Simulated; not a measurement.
System: LiAlO2 (R-3m, No. 166; cell taken from a computed entry). Method: HSE06 (PAW).

Numerical settings: plane-wave cutoff 500 eV, 8×8×8 k mesh, gaussian smearing 0.02 eV, scalar-relativistic PAW data made under PBE.

Cell (relaxed with r²SCAN):

```xyz
4
Lattice="1.3984 0.8073 4.7206 -1.3984 0.8073 4.7206 0.0000 -1.6147 4.7206" Properties=species:S:1:pos:R:3 pbc="T T T"
Li     0.0000     0.0000     0.0000
Al     0.0000     0.0000     7.0808
O      0.0000     0.0000     3.3769
O      0.0000     0.0000    10.7847
```

Estimate the band gap that the calculation returns.


band gap: 8.46 eV (on the SCF k mesh)

Note: cell and atoms aren't relaxed at this level (largest force component 0.04 eV/Å, pressure -0.7 GPa).

Static lattice: no zero-point or thermal effects.

The program is a first-principles code.
